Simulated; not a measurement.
Subject: the surface energy of the Mo(110) slab, the mean of its two faces. Reaction: 9 Mo (bcc) → cell A.

A: a slab of Mo (bcc, Im-3m) cut along (110), 9 atoms, oblique cell of 3.16 × 2.74 Å (7.1 Å²), symmetry Cmmm within 0.02 Å, 17.7 Å thick under 16 Å of vacuum, in-plane vectors held at the crystal's; planes from bottom to top: Mo × 9; all atoms within 0.5 Å of the crystal's sites, in a cell too small to show a reconstruction; spin state with PBE: run without spin.

Method: PAW, neutral cells at 0 K with nuclei at rest, on structures from PBE. The program runs with its PAW set soft_1. Other levels take these structures. The lattices are those relaxed with PBE, so at other levels the solids can be strained, which can shift their values. The PBE and r2SCAN runs included a dispersion term (D3(BJ) and D4), which is taken off here; the others had none. Space groups of crystals are read within 0.01 Å.

Measured surface energy, not of this face alone: 2.90 J/m² (average face, approximate extrapolation to 0 K; as tabulated in arXiv:mtrl-th/9602003). It is no value for one ideal face, so it sets the scale and ranks no level.

Task: What do the levels (PBE, LDA, PBEsol, RPBE, r2SCAN) give beside the measured value?

Result: 
| Functional | computed (J/m²) | computed less measured |
|---|---|---|
| PBE | 2.82 | -0.08 |
| LDA | 3.22 | 0.32 |
| PBEsol | 3.13 | 0.23 |
| RPBE | 2.64 | -0.26 |
| r2SCAN | 3.03 | 0.13 |

The levels shown span 0.58 J/m², from RPBE (2.64) to LDA (3.22).
